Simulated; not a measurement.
A periodic model of amorphous W24Si24:

```yaml
crystal:
  lattice:
    - [8.71111, 0.21453, 0.16815]
    - [0.21453, 9.44293, 0.13760]
    - [0.16815, 0.13760, 8.80726]
  atoms:
    - { symbol: W, position: [0.80969, 0.51584, 0.06398] }
    - { symbol: W, position: [0.05312, 0.82856, 0.65326] }
    - { symbol: W, position: [0.52987, 0.88156, 0.84032] }
    - { symbol: W, position: [0.55922, 0.32698, 0.30789] }
    - { symbol: W, position: [0.37186, 0.76638, 0.61788] }
    - { symbol: W, position: [0.98978, 0.32163, 0.64860] }
    - { symbol: W, position: [0.32147, 0.56854, 0.20559] }
    - { symbol: W, position: [0.88864, 0.59270, 0.56911] }
    - { symbol: W, position: [0.30344, 0.84321, 0.11562] }
    - { symbol: W, position: [0.57819, 0.01930, 0.51557] }
    - { symbol: W, position: [0.01269, 0.08034, 0.47119] }
    - { symbol: W, position: [0.87348, 0.35864, 0.33369] }
    - { symbol: W, position: [0.57077, 0.15979, 0.81588] }
    - { symbol: W, position: [0.50905, 0.79862, 0.32304] }
    - { symbol: W, position: [0.35036, 0.10376, 0.31121] }
    - { symbol: W, position: [0.30298, 0.11805, 0.99028] }
    - { symbol: W, position: [0.99232, 0.25942, 0.98201] }
    - { symbol: W, position: [0.21485, 0.35628, 0.42777] }
    - { symbol: W, position: [0.28854, 0.06452, 0.63391] }
    - { symbol: W, position: [0.77691, 0.80478, 0.11223] }
    - { symbol: W, position: [0.28744, 0.63567, 0.88707] }
    - { symbol: W, position: [0.02724, 0.96447, 0.16698] }
    - { symbol: W, position: [0.27819, 0.33782, 0.77881] }
    - { symbol: W, position: [0.51030, 0.41827, 0.99262] }
    - { symbol: Si, position: [0.22434, 0.89789, 0.85583] }
    - { symbol: Si, position: [0.45604, 0.55000, 0.44485] }
    - { symbol: Si, position: [0.06146, 0.69324, 0.07998] }
    - { symbol: Si, position: [0.73750, 0.23677, 0.55720] }
    - { symbol: Si, position: [0.54299, 0.67324, 0.03900] }
    - { symbol: Si, position: [0.04971, 0.55503, 0.31658] }
    - { symbol: Si, position: [0.22582, 0.38182, 0.06162] }
    - { symbol: Si, position: [0.65781, 0.75720, 0.58899] }
    - { symbol: Si, position: [0.81678, 0.03968, 0.96115] }
    - { symbol: Si, position: [0.21417, 0.87810, 0.40106] }
    - { symbol: Si, position: [0.74632, 0.41355, 0.79617] }
    - { symbol: Si, position: [0.92317, 0.81150, 0.38928] }
    - { symbol: Si, position: [0.02899, 0.51022, 0.85945] }
    - { symbol: Si, position: [0.76735, 0.08567, 0.30242] }
    - { symbol: Si, position: [0.79079, 0.97666, 0.69141] }
    - { symbol: Si, position: [0.55081, 0.00481, 0.10810] }
    - { symbol: Si, position: [0.71482, 0.25169, 0.07087] }
    - { symbol: Si, position: [0.10023, 0.21022, 0.22931] }
    - { symbol: Si, position: [0.81714, 0.73139, 0.82934] }
    - { symbol: Si, position: [0.17836, 0.56433, 0.61482] }
    - { symbol: Si, position: [0.49403, 0.51526, 0.71607] }
    - { symbol: Si, position: [0.45636, 0.27240, 0.56707] }
    - { symbol: Si, position: [0.72386, 0.60267, 0.33634] }
    - { symbol: Si, position: [0.03600, 0.08564, 0.77615] }
```

These are PBE, scalar-relativistic without spin-orbit coupling (plane waves to 420 eV, PAW) values and carry that method's errors. Neutral PBE cell, relaxed on one k-point at (1/4, 1/4, 1/4), its levels then computed at fixed geometry: sampling: a 2×2×2 Γ-centred mesh; Fermi-Dirac width 0.1 eV; no spin polarisation.

It comes from a melt-quench run on a machine-learned potential (CHGNet), relaxed afterwards by DFT. The hot cell was widened where its pressure passed 15 GPa and brought back towards the set density. It is the lowest in DFT energy of 2 quenches. It is a model cell: composition and starting density were chosen by hand, and all elements were melted together. No dispersion term was used. Its density started from a set value of 11.46 and ended at 11.67 g/cm³. The simulated quench (nominally 240 K/ps over its main leg) is rapid and tends to freeze in more defects than a deposited or slowly cooled glass has. One small periodic cell is one sample of the glass; other quenches scatter about these values. Volume and shape were free in the relaxation.

### Question
Give the spacing of the highest filled and lowest empty levels.

### Answer

The gap on a 2×2×2 Γ-centred mesh (PBE) is within the smearing (under twice its width).

Cut-offs for bonds: W-W 3.64 Å, W-Si 3.34 Å, Si-Si 2.64 Å.
